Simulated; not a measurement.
Worked example: self-consistent single point of the (001) slab of Ag (cut from a parent of space group no. 225; 4 atoms in the cell) in the unnamed code

Method of the run: PBE (plane waves, PAW; the unnamed code).

Input:

Unnamed-code input:
```yaml
# Ag
crystal:
  lattice:
    - [2.90652700, 0.00000000, 0.00000000]
    - [-2.90652700, 2.90652700, 0.00000000]
    - [0.00000000, 0.00000000, 20.16570000]
  atoms:
    - { symbol: Ag, position: [0.00000000, 0.00000000, 0.44904000] }
    - { symbol: Ag, position: [0.00000000, 0.50000000, 0.34712400] }
    - { symbol: Ag, position: [0.00000000, 0.00000000, 0.65287600] }
    - { symbol: Ag, position: [0.00000000, 0.50000000, 0.55096000] }
basis:
  ecutwfc: 420.0 eV
kpoints:
  mp_grid:
    grid: [14, 14, 1]
hamiltonian:
  xc: pbe
  pseudopotentials:
    kind: paw
scf:
  occupations:
    method: fermi_dirac
    width: 0.1 eV
output:
  forces: true
  eigenvalues: true
  stress: true
```

Output (repeated stretches shortened):

```
WARN dft: RAYON_NUM_THREADS=1 ignored (pool sized by the plan → 1); use --threads N
Pseudopotentials: kind: paw
Pseudopotential: Ag, paw, valence charge 19
Crystal: 4 atoms, lattice volume = 170.358 Å³
Basis set: ecut = 420 eV, 3287 PW (Γ), exchange–correlation on 40×60×270 points (8 copies of the dense FFT grid, shifted against one another)
Bands: 46, of which v1, the nominal top of the filled ones, is band 38 counted from 1 (37 counted from 0)
Symmetry: 16 space group operations
Space group: P4/nmm (ITA 129), of the structure as read, at distance tolerance 5.5e-5 Å
k-points: 36 of 196
Initial density: superposition of atomic densities (neutral atoms: chi_scale 0, normalization atom), corrected by the library's trained network
Initial wavefunctions: pseudopotential atomic-orbital guess
Eigensolver: davidson
Functional: x = pbe(κ = 0.804, μ = 0.2195149727645171), c = pbe(β = 0.06672455060314922)
SCF iter   1: F=—  HF=-30361.346720 eV  |F-HF|=—  |Δ(HF+E_count)|=         —  Δρ=9.98e-4  dr2=5.63e-3  ethr=1.77e-3  ⟨swp⟩=7.4  Hψ=6852  notcnv=0  defer=14
all-band conjugate gradients solve this SCF's bands
preconditioner: auto → LDOS
SCF iter   2: F=—  HF=-30361.350192 eV  |F-HF|=—  |Δ(HF+E_count)|=   3.47e-3  Δρ=8.89e-4  dr2=1.48e-3  ethr=7.41e-6  ⟨swp⟩=2.5  Hψ=3551  notcnv=0  defer=45
SCF iter   3: F=—  HF=-30361.349979 eV  |F-HF|=—  |Δ(HF+E_count)|=   2.13e-4  Δρ=5.30e-4  dr2=4.22e-4  ethr=1.95e-6  ⟨swp⟩=2.0  Hψ=2949  notcnv=0  defer=45
SCF iter   4: F=—  HF=-30361.349873 eV  |F-HF|=—  |Δ(HF+E_count)|=   1.06e-4  Δρ=8.54e-5  dr2=1.97e-5  ethr=5.56e-7  ⟨swp⟩=2.0  Hψ=2323  notcnv=0  defer=45
SCF iter   5: F=—  HF=-30361.349806 eV  |F-HF|=—  |Δ(HF+E_count)|=   6.66e-5  Δρ=2.53e-5  dr2=9.40e-7  ethr=2.60e-8  ⟨swp⟩=2.0  Hψ=2432  notcnv=0  defer=45
SCF iter   6: F=-30361.349806 eV  HF=-30361.349806 eV  |F-HF|=3.34e-8  |Δ(HF+E_count)|=   2.95e-7  Δρ=7.39e-6  dr2=9.79e-8  ethr=1.32e-10  ⟨swp⟩=10.2  Hψ=8382  notcnv=0
SCF 1 converged in 6 iterations: F = -30361.349806 eV  dr2 = 9.79e-8
SCF converged after 6 iterations
Free energy (F): -30361.349806 eV
Harris-Foulkes:  -30361.349806 eV  (|F-HF|=3.34e-8)
Internal energy: -30361.310421 eV  (E = F + TS)
E sigma→0 (E₀):  -30361.330113 eV
Entropy (-TS):   -0.039386 eV (-9.846 meV/atom)
Fermi energy:    4.461725 eV
--- Per-component energies (eV) ---
  E_band       = -1904.077237
  E_kinetic    = 2108.728509
  E_local      = -84175.514215  (includes V_loc(G=0)·N_el)
  E_nonlocal   = 321.356790
  E_hartree    = 41213.589270
  E_xc         = -737.552463
  E_vxc        = -936.822784  (∫ρ·V_xc dr)
  E_paw        = -15609.688708  (= ΣΔE_a)
  E_vpaw       = -1648.959369  (= ΣTr[D̂ρ^β])
  E_aug_tail   = 0.001309  (compensation charges beyond the density's cutoff)
  E_ewald      = 26517.769088
  E_smearing   = -0.039386  (= −TS)
  E_closure    = -0.000000  (closes the sum)
  Σ components = -30361.349806   (vs F -30361.349806, Δ=0.00e0)
--- Forces (eV/Å), atoms counted from 1 ---
  atom   1  Ag    -0.00000000     0.00000000    -0.12276559
  atom   2  Ag     0.00000000     0.00000000    -0.02486536
  atom   3  Ag     0.00000000     0.00000000     0.02486536
  atom   4  Ag     0.00000000     0.00000000     0.12276559
  max |Σ_I F_I| component: 1.39e-17 eV/Å
--- Stress (GPa, compression-positive) ---
       -0.264714      -0.000000      -0.000000
        0.000000      -0.264714      -0.000000
       -0.000000      -0.000000       0.380926
  P = ⅓ Tr σ = -0.0495 GPa (-0.495 kbar)
  The stress holds the Pulay correction. Without it, at fixed plane waves, as pw.x and ABINIT print it: P = -0.0774 GPa
--- Band table (eV; the first three rows and the last of 36) ---
  k-point 0: bands = ["-87.4971", "-87.4867", "-87.1992", "-87.1992", "-51.0118", "-50.9460", "-50.9460", "-50.9405", "-50.9167", "-50.9167", "-50.6722", "-50.6710", "-50.6498", "-50.6498", "-50.6497", "-50.6497", "-2.7173", "-1.7320", "-1.5834", [...]
  k-point 1: bands = ["-87.4967", "-87.4866", "-87.1989", "-87.1989", "-51.0110", "-50.9538", "-50.9453", "-50.9368", "-50.9208", "-50.9167", "-50.6718", "-50.6709", "-50.6536", "-50.6536", "-50.6495", "-50.6495", "-2.6182", "-1.6737", "-1.5321", [...]
  k-point 2: bands = ["-87.4956", "-87.4862", "-87.1982", "-87.1982", "-51.0088", "-50.9678", "-50.9432", "-50.9346", "-50.9319", "-50.9168", "-50.6708", "-50.6704", "-50.6645", "-50.6642", "-50.6488", "-50.6487", "-2.3406", "-1.5676", "-1.3362", [...]
  k-point 35: bands = ["-87.4814", "-87.4814", "-87.1888", "-87.1888", "-51.0263", "-51.0263", "-50.9834", "-50.9834", "-50.9578", "-50.9578", "-50.7217", "-50.7217", "-50.7214", "-50.7214", "-50.6625", "-50.6625", "-1.6241", "-1.6241", "-1.4797", [...]
```

The run converged in 6 iterations.

The starting cell has typed, rounded lattice constants, without a prior relaxation at this level. The slab is cut from that crystal, and its faces are unrelaxed. Its lattice was rescaled by up to half a per cent.
